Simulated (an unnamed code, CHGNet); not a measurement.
For K2PtCl4 (P4/mmm, No. 123, 7 atoms in the cell; start mp-22934), the machine-learned potential CHGNet-r²SCAN (trained on r²SCAN data) gives:

* **lattice parameter a**: 7.113 Å
* **lattice parameter c**: 4.039 Å

Question: What does PBEsol (unnamed code, plane waves, PAW) give for the same quantities?

Answer: 
- lattice constant a: 6.957 Å (falls by 2.2 %)
- lattice parameter c: 4.130 Å (grows by 2.3 %)

Changes are worked out from the printed values.

Unless a cell is named, each level is at its own relaxed cell (CHGNet-r²SCAN 29.19, PBEsol 28.56 Å³/atom).

Levels without +SOC leave out spin–orbit coupling, which shifts energies and cells of such heavy elements.

Caveats: the relaxation could not lower the start's symmetry, so the cell can be a saddle point above a distorted one (CHGNet-r²SCAN, PBEsol). The unnamed code's density-functional and Hartree–Fock values are scalar-relativistic unless marked +SOC, with PAW data made under PBE.

A start named mp-… is a Materials Project structure, which need not be a measured phase.
